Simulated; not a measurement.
The starting structures come from a database of crystals and need not be the phases stable at ambient conditions.

 Where the default PAW files enter, the runs use the earlier of the program's two default sets.

By LDA and PBEsol, the system below comes out a metal.

Here is the system:

```
Ni
1.0
    2.44802     0.00000     0.00000
   -1.22401     2.12005     0.00000
    0.00000     0.00000     4.07281
Ni
2
Direct
  0.33333   0.66667   0.25000
  0.66667   0.33333   0.75000
```

Space group of this cell: P6_3/mmc, hcp (Mg type). The cell is taken as given; by PBEsol its mean pressure is -3.1 GPa.

Signs of the converged moments (0: under 0.4 μB), in the order of the atoms: + +.

The current runs along the normal of the first two printed vectors, the (001) plane. All runs by the program, plane waves and PAW, without spin-orbit coupling; the base is PBEsol.

```csv
run,mean pressure (GPa),"G/A, both spins (10¹⁵ S/m²)"
base,-3.1,1.79
all lengths scaled by 0.98,11.8,___
all lengths scaled by 1.02,-14.0,1.74
lda in place of pbesol,-10.9,1.79
"lengths across the current scaled by 0.98, ions clamped",6.6,1.79
"lengths across the current scaled by 1.02, ions clamped",-10.8,___
"lengths along the current scaled by 0.97, ions clamped",3.9,1.87
"lengths along the current scaled by 1.03, ions clamped",-8.6,1.69
```

**Question.** Complete the blanks.

**Answer.** 
- all lengths scaled by 0.98, G/A, both spins (10¹⁵ S/m²): 1.84
- lengths across the current scaled by 1.02, ions clamped, G/A, both spins (10¹⁵ S/m²): 1.82
